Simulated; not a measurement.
Evanescent states of GaSe (P6_3/mmc, 8 atoms a cell, 24.5 Å³ an atom) along the normal of (001)

Method: r2SCAN (plane waves, PAW).

The gap is the functional's own. No spin-orbit coupling. Mid-gap values are those at the computed energy nearest the middle.

Energies count from the valence-band top; κ is the least over a 12×12 mesh across the current.

```json
[
 {"E (eV)": "0.04", "κ (1/Å)": "0.033", "where": "Γ"},
 {"E (eV)": "0.12", "κ (1/Å)": "0.056", "where": "Γ"},
 {"E (eV)": "0.20", "κ (1/Å)": "0.070", "where": "Γ"},
 {"E (eV)": "0.28", "κ (1/Å)": "0.080", "where": "Γ"},
 {"E (eV)": "0.36", "κ (1/Å)": "?", "where": "Γ"},
 {"E (eV)": "0.44", "κ (1/Å)": "?", "where": "Γ"},
 {"E (eV)": "0.52", "κ (1/Å)": "?", "where": "Γ"},
 {"E (eV)": "0.60", "κ (1/Å)": "?", "where": "Γ"},
 {"E (eV)": "0.68", "κ (1/Å)": "?", "where": "Γ"},
 {"E (eV)": "0.76", "κ (1/Å)": "?", "where": "Γ"},
 {"E (eV)": "0.84", "κ (1/Å)": "?", "where": "Γ"},
 {"E (eV)": "0.92", "κ (1/Å)": "?", "where": "Γ"},
 {"E (eV)": "1.00", "κ (1/Å)": "?", "where": "Γ"},
 {"E (eV)": "1.08", "κ (1/Å)": "0.085", "where": "Γ"},
 {"E (eV)": "1.16", "κ (1/Å)": "0.075", "where": "Γ"},
 {"E (eV)": "1.24", "κ (1/Å)": "0.061", "where": "Γ"},
 {"E (eV)": "1.32", "κ (1/Å)": "0.037", "where": "Γ"}
]
```

Problem. Fill in the missing entries.

Solution. 
- 0.36, κ (1/Å): 0.087
- 0.44, κ (1/Å): 0.093
- 0.52, κ (1/Å): 0.097
- 0.60, κ (1/Å): 0.100
- 0.68, κ (1/Å): 0.101
- 0.76, κ (1/Å): 0.101
- 0.84, κ (1/Å): 0.100
- 0.92, κ (1/Å): 0.097
- 1.00, κ (1/Å): 0.092
